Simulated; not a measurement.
On Si (111, Si face) the hole barrier is 0.11 eV under Au (111) and 0.26 eV under NiSi2 (111).

Plane-wave PAW runs of the program at PBE, 420 eV, without spin–orbit coupling and spin-polarised for magnetic metals alone: periodic stacks cut from bulk faces, the metal strained to the host, one local minimum each, barriers from the potential line-up.

By thermionic emission alone, how do the saturation currents of the two p-type contacts compare at 300 K (kT = 25.85 meV)?

J0 = A* T² exp(−φ/kT) with one A* for the host, so the ratio is exp[(0.26 − 0.11) / 0.02585] = exp(5.8), about 10^2.5 in favour of Au. An error of 0.1 eV in either barrier moves this by a factor of about 50, and tunnelling and image lowering are left out.
